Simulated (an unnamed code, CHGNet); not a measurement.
## How the equilibrium lattice constant a of ZrAl3 (I4/mmm, No. 139) moves with the method

No measured value is used here.

```json
[
 {"level (code)": "CHGNet 0.3.0 (CHGNet)", "value (Å)": "4.019"},
 {"level (code)": "LDA (unnamed code)", "value (Å)": "3.954"},
 {"level (code)": "BLYP (unnamed code)", "value (Å)": "4.059"},
 {"level (code)": "PBE (unnamed code)", "value (Å)": "4.016"},
 {"level (code)": "PBEsol (unnamed code)", "value (Å)": "3.986"},
 {"level (code)": "revPBE (unnamed code)", "value (Å)": "4.036"},
 {"level (code)": "RPBE (unnamed code)", "value (Å)": "4.042"},
 {"level (code)": "PBE-D3(BJ) (unnamed code)", "value (Å)": "3.969"},
 {"level (code)": "PBEsol-D3(BJ) (unnamed code)", "value (Å)": "3.940"},
 {"level (code)": "rVV10 (unnamed code)", "value (Å)": "4.016"},
 {"level (code)": "HSE06 (unnamed code)", "value (Å)": "3.998"},
 {"level (code)": "PBE0 (unnamed code)", "value (Å)": "3.995"}
]
```

Cutoffs and k meshes differ between the levels. The unnamed code's density-functional and Hartree–Fock values are scalar-relativistic unless marked +SOC, with PAW data made under PBE.

Machine-learned potentials (CHGNet 0.3.0) are trained on DFT data, which may include these solids.

The unnamed code is an electronic-structure program.
